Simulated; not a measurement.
System: chalcopyrite LiInTe₂. Method: r²SCAN+rVV10 (PAW).

From the output:

```
Relaxation: its limit of steps is 80 (relax.max_steps)
Crystal: 8 atoms, lattice volume = 256.094 Å³
Basis set: ecut = 560 eV, 7681 PW (Γ), exchange–correlation on 180×180×180 points (27 copies of the dense FFT grid, shifted against one another)
Bands: 58, of which v1, the nominal top of the filled ones, is band 48 counted from 1 (47 counted from 0)
Symmetry: 8 space group operations
Space group: I-42d (ITA 122), of the structure as read, at distance tolerance 6.4e-5 Å
k-points: 59 of 512 (time reversal used)
Functional: x = r2scan, c = r2scan + rvv10(b = 11.95, C = 0.0093); τ floored in thin density (d = 2e-4 eV/Å³)
SCF iter   1: F=—  HF=-39607.118335 eV  |F-HF|=—  |Δ(HF+E_count)|=         —  Δρ=4.14e-3  dr2=2.88e-2  dr2_τ=1.58e-2
SCF iter   2: F=—  HF=-39607.180159 eV  |F-HF|=—  |Δ(HF+E_count)|=   6.18e-2  Δρ=1.88e-3  dr2=7.75e-3  dr2_τ=1.81e-4
  ...
SCF 1 converged in 7 iterations: F = -39607.181127 eV  dr2 = 7.61e-9
Crystal: 8 atoms, lattice volume = 256.094 Å³
Basis set: ecut = 560 eV, 7697 PW (Γ), exchange–correlation on 180×180×180 points (27 copies of the dense FFT grid, shifted against one another)
Initial density: handed on by an earlier stage of this run
  ...
Crystal: 8 atoms, lattice volume = 256.094 Å³
SCF 4 converged in 5 iterations: F = -39607.184281 eV  dr2 = 3.73e-10
Crystal: 8 atoms, lattice volume = 256.094 Å³
Basis set: ecut = 560 eV, 7705 PW (Γ), exchange–correlation on 180×180×180 points (27 copies of the dense FFT grid, shifted against one another)
SCF 5 converged in 8 iterations: F = -39607.184292 eV  dr2 = 2.66e-12
Crystal: 8 atoms, lattice volume = 256.094 Å³
SCF iter   3: F=—  HF=-39607.184293 eV  |F-HF|=—  |Δ(HF+E_count)|=   4.76e-9  Δρ=1.22e-6  dr2=1.57e-10  dr2_τ=1.62e-9
SCF iter   4: F=-39607.184293 eV  HF=-39607.184293 eV  |F-HF|=1.46e-11  |Δ(HF+E_count)|=   3.62e-9  Δρ=6.04e-8  dr2=1.92e-12  dr2_τ=3.47e-12
SCF 6 converged in 4 iterations: F = -39607.184293 eV  dr2 = 1.92e-12
SCF converged after 4 iterations
Free energy (F): -39607.184293 eV
Internal energy: -39607.184293 eV  (E = F + TS)
E sigma→0 (E₀):  -39607.184293 eV
Fermi energy:    6.113662 eV
--- Forces (eV/Å), atoms counted from 1 ---
  atom   1  Li     0.00000000     0.00000000     0.00000000
  atom   2  Li     0.00000000    -0.00000000     0.00000000
  atom   3  In    -0.00000000    -0.00000000    -0.00000000
  atom   4  In    -0.00000000     0.00000000    -0.00000000
  atom   5  Te     0.00002168     0.00000000     0.00000000
  atom   6  Te    -0.00000000    -0.00002168    -0.00000000
  atom   7  Te    -0.00002168    -0.00000000    -0.00000000
  atom   8  Te     0.00000000     0.00002168     0.00000000
--- Stress (GPa, compression-positive) ---
        0.581006       0.000000       0.000000
        0.000000       0.581006      -0.000000
       -0.000000      -0.000000       0.581137
  P = ⅓ Tr σ = 0.5810 GPa (5.810 kbar)
```

Question: Write an input file that produces this run.

Answer: One answer among several that fit: 
Input:
```yaml
crystal:
  lattice:
    - [-3.1982882577, 3.1982882577, 6.2589932409]
    - [3.1982882577, -3.1982882577, 6.2589932409]
    - [3.1982882577, 3.1982882577, -6.2589932409]
  atoms:
    - { symbol: Li, position: [0.0, 0.0, 0.0] }
    - { symbol: Li, position: [0.75, 0.25, 0.5] }
    - { symbol: In, position: [0.5, 0.5, 0.0] }
    - { symbol: In, position: [0.25, 0.75, 0.5] }
    - { symbol: Te, position: [0.875, 0.8828206987, 0.5078206987] }
    - { symbol: Te, position: [0.1171793013, 0.625, -0.0078206987] }
    - { symbol: Te, position: [0.375, 0.3671793013, 0.4921793013] }
    - { symbol: Te, position: [0.6328206987, 0.125, 1.0078206987] }
basis:
  ecutwfc: 560
  ecutrho_ratio: 4
  xc_grid: 3
kpoints:
  mp_grid: { grid: [8, 8, 8] }
hamiltonian:
  xc: r2scan
  dispersion: rvv10
  pseudopotentials: { kind: paw }
scf:
  occupations: { method: fermi_dirac, width: 0.01 }
output:
  forces: true
  stress: true
  eigenvalues: true
relax:
  f_tol: 0.004
  escape_saddle: false
  max_steps: 80
  cell: { stress_tol: 0.02, fix: [volume] }
```

The cell is one volume of an energy–volume scan, off the minimum.

The PAW data were made under PBE.

It cost very roughly 23 core-minutes of CPU time.
